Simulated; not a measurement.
Step 1 of the relaxation of Ga vacancy + O vacancy in beta Ga2O3, charge +1: positions (Å) and forces (eV/Å). These are PBE, PAW (plane waves to 420 eV) values and carry that method's errors. 2×2×2 shifted k-points, spin-polarised from a moment of 2 μB. The relaxation began from the geometry relaxed at the charge before, with small random moves.

```
118
Lattice="12.4550 0.0000 0.0019 0.0000 9.2503 0.0000 -2.7845 0.0000 11.4200" Properties=species:S:1:pos:R:3:forces:R:3 pbc="T T T"
Ga     1.5524     1.4884     1.8435    0.0627    0.2649    0.0086
Ga     3.2162     0.0211     3.8734    0.5238   -0.3825    0.8199
Ga     4.8228     1.5442     1.1598    0.2352   -0.1103   -0.1597
Ga     6.2339     1.5260     4.5175   -0.1365   -0.0177    0.1484
Ga     7.7678    -0.0064     1.7887   -0.0705   -0.0460   -0.0591
Ga     9.5270     1.5545     3.8960   -0.2612   -0.4857    0.0654
Ga    11.0652    -0.0009     1.2249   -0.2432    0.0016   -0.1010
O     -1.0239     1.5394     4.2829   -0.7454   -0.7655   -0.1703
O      1.9284    -0.0019     0.5383   -0.0588    0.0362    0.2754
O      1.4639    -0.0188     3.1174   -0.2671    0.2115   -0.4322
O      3.5053     1.5981     2.4877   -0.2260   -0.1749   -0.0127
O      2.9632     1.5346     5.1183   -0.2099    0.0879   -0.7690
O      5.8335    -0.0037     1.4249   -0.1387    0.0992    0.0334
O      5.2126    -0.0065     4.2369   -0.0530    0.1338   -0.0816
O      8.1182     1.5404     0.6174    0.0656    0.0509    0.0869
O      7.6022     1.5372     3.2105    0.0987    0.0611   -0.0044
O      9.6610    -0.0084     2.4785    0.2390    0.1473    0.2167
O      9.0851     0.0028     5.1235    0.2489    0.0538   -0.5431
O     12.0487     1.5569     1.4913    0.0521   -0.2459    0.2762
Ga    -1.3929     0.0011    10.2087   -0.0477   -0.1140    0.0154
Ga     0.0465     1.6895     7.7052    0.8429    0.3232    0.2849
Ga     1.9534    -0.0050     9.5747    0.1708    0.1336    0.0578
Ga     3.4594     1.5754     6.8629   -0.0828   -0.8920    0.4151
Ga     4.8719     1.5423    10.2487   -0.1696   -0.0608   -0.1008
Ga     6.3835    -0.0054     7.4937   -0.1727    0.0340   -0.0142
Ga     8.1412     1.5293     9.6292   -0.1335    0.0746   -0.0982
Ga     9.6803    -0.0152     6.8605   -0.4999    0.6130    0.0428
O     -2.3516     1.5503     9.8805    0.0315    0.0381    0.0483
O     -0.0553    -0.0331     8.7840   -0.1465    0.3598    0.0805
O      1.9998     1.4727     8.1093   -0.0237    0.0701    0.1592
O      1.5758     1.5277    10.7576   -0.0723   -0.0884    0.0013
O      4.4318    -0.0052     7.1985   -0.0738    0.2705   -0.0225
O      3.8718    -0.0064     9.9286   -0.0013    0.1483    0.0346
O      6.7040     1.5435     6.3300    0.0138   -0.0462   -0.1058
O      6.2285     1.5390     8.9350    0.1360   -0.0165    0.0174
O      8.3170    -0.0037     8.1855    0.1451    0.0194    0.0405
O      7.8497    -0.0041    10.8184    0.0417    0.0304    0.0630
O     10.7307     1.5293     7.1214   -0.6901    0.0043   -0.4018
Ga    -0.0200     2.9994     4.5634    0.8192    1.0274    0.1828
Ga     1.5121     4.6227     1.8605    0.1035   -0.0574    0.0494
Ga     3.3008     3.0731     3.9211    0.0195    0.1915    0.2767
Ga     4.8241     4.6245     1.2151   -0.0134   -0.0062   -0.0736
Ga     6.2605     4.6212     4.5406   -0.2533    0.0439   -0.0309
Ga     7.7655     3.0862     1.7963   -0.1502   -0.0281   -0.1393
Ga     9.5525     4.6187     3.9102   -0.0320    0.0393   -0.1907
Ga    11.0440     3.0786     1.1807   -0.0744    0.4134   -0.1105
O     -0.9742     4.6244     4.2949   -0.1987   -0.3853   -0.0362
O      1.8736     3.0772     0.6692   -0.0155   -0.1047    0.3647
O      1.3757     3.0618     3.2812   -0.0981    0.0115   -0.2219
O      3.4605     4.6208     2.5089   -0.1684   -0.0081    0.0650
O      2.9568     4.6265     5.1087    0.0279   -0.1191   -0.1063
O      5.8300     3.0835     1.4336    0.0488   -0.0749    0.0535
O      5.2466     3.0820     4.2560    0.0854    0.0615   -0.0054
O      8.1190     4.6275     0.6135    0.0577   -0.0903    0.0763
O      7.5973     4.6216     3.2059    0.1330   -0.0220    0.1195
O      9.6736     3.1053     2.4787    0.1124   -0.1475    0.1196
O      9.1259     3.0927     5.0901    0.2263   -0.0926   -0.0205
O     12.0411     4.6285     1.4761   -0.0335   -0.1812    0.0313
Ga    -1.4093     3.0923    10.3357    0.0359    0.0874   -0.3319
Ga     0.1605     4.6193     7.4646    0.0634    0.2621    0.2487
Ga     1.9303     3.1085     9.6790   -0.0620   -0.0243   -0.1098
Ga     3.4431     4.6183     6.8903   -0.0579    0.3194    0.0198
Ga     4.8646     4.6260    10.2486   -0.1640   -0.0404   -0.0934
Ga     6.3816     3.0789     7.4903   -0.0339   -0.0711    0.1442
Ga     8.1294     4.6224     9.6284    0.0615    0.0135   -0.0383
Ga     9.6498     3.0903     6.8637    0.0621    0.0310    0.2754
O     -2.3808     4.6224     9.9621   -0.0801    0.0304    0.0438
O      0.4866     3.0593     6.3937   -0.1227   -0.2583   -0.5931
O     -0.0158     3.1199     9.0094   -0.1367   -0.1148    0.1022
O      2.0588     4.6245     8.2156   -0.0339    0.0491   -0.0560
O      1.5635     4.6188    10.8298   -0.0382    0.0940    0.0833
O      4.4273     3.0839     7.2042    0.2701    0.2201    0.1184
O      3.8514     3.0782     9.9372    0.1584    0.0213    0.0311
O      6.7098     4.6227     6.3477    0.1028   -0.0064   -0.1704
O      6.2263     4.6245     8.9415    0.0991   -0.0195   -0.0455
O      8.3017     3.0766     8.1876    0.1470   -0.0458   -0.0461
O      7.8117     3.0739    10.7979    0.0255   -0.0563    0.0145
O     10.6689     4.6280     7.1996   -0.1900   -0.0840   -0.1234
Ga    -0.0287     6.2169     4.5002    0.2764    0.0374    0.5440
Ga     1.5508     7.7604     1.8453    0.1755   -0.3866   -0.1205
Ga     3.3009     6.1646     3.9159    0.0226    0.0930    0.3670
Ga     4.8260     7.7065     1.1633    0.1712   -0.0436   -0.1819
Ga     6.2288     7.7209     4.5213   -0.0459   -0.0749    0.0429
Ga     7.7681     6.1572     1.8005   -0.1019    0.1336   -0.1254
Ga     9.5318     7.6848     3.9320   -1.0553    0.5212   -0.4021
Ga    11.0462     6.1631     1.1783   -0.2477   -0.2061   -0.0560
O     -1.0920     7.7191     4.2694    0.7648   -0.0326    0.0549
O      1.8728     6.1716     0.6787   -0.0759    0.1060    0.0422
O      1.3659     6.1293     3.2700    0.1119    0.2588   -0.4085
O      3.5048     7.6520     2.4803   -0.2611    0.0892    0.0782
O      2.9039     7.7099     5.0996    0.1919    0.0410   -0.1271
O      5.8341     6.1607     1.4299    0.0057    0.1237    0.0590
O      5.2479     6.1645     4.2601    0.0337   -0.1177   -0.0375
O      8.1254     7.7019     0.6122    0.0357   -0.0092    0.1591
O      7.6020     7.7071     3.2073    0.0647   -0.0394    0.1291
O      9.6707     6.1506     2.4774    0.1684   -0.0335    0.1009
O      9.1293     6.1475     5.0865    0.0926   -0.0129    0.0884
O     12.0434     7.6933     1.4952    0.1244    0.1519    0.2982
Ga    -1.4137     6.1608    10.3307    0.1184   -0.2067   -0.0871
Ga     0.0583     7.5678     7.6957    0.4691   -0.7948   -0.0424
Ga     1.9309     6.1430     9.6788   -0.0801   -0.0957   -0.0066
Ga     3.4232     7.7136     6.8870    0.3395   -0.0788   -0.4930
Ga     4.8679     7.7092    10.2511   -0.0382   -0.1075   -0.1711
Ga     6.3831     6.1674     7.4904   -0.1656    0.1032    0.1284
Ga     8.1376     7.7131     9.6314   -0.0921   -0.0744   -0.1141
Ga     9.6549     6.1587     6.8557    0.0418   -0.0228    0.3504
O     -2.3499     7.6938     9.8802   -0.0682    0.1172    0.0168
O      0.4640     6.1775     6.3321   -0.1194    0.4354    0.2245
O     -0.0241     6.1243     9.0039    0.0335    0.1779   -0.1264
O      2.0095     7.7894     8.1323   -0.2694   -0.3030    0.0579
O      1.5712     7.7221    10.7608   -0.0351   -0.0027    0.0136
O      4.4267     6.1652     7.2111   -0.1218    0.1287   -0.0447
O      3.8530     6.1667     9.9401    0.0694    0.0614    0.0229
O      6.6965     7.7075     6.3303    0.1326   -0.0228   -0.1124
O      6.2311     7.7077     8.9318    0.0964    0.0135    0.0993
O      8.3123     6.1687     8.1873    0.0630    0.0510   -0.0712
O      7.8087     6.1715    10.7983    0.0413    0.0264   -0.0235
O     10.7135     7.7417     7.0852    0.0478   -0.7049   -0.1175
```

The cell's energy here lies 0.43 eV above the relaxed end, reached after 7 steps.
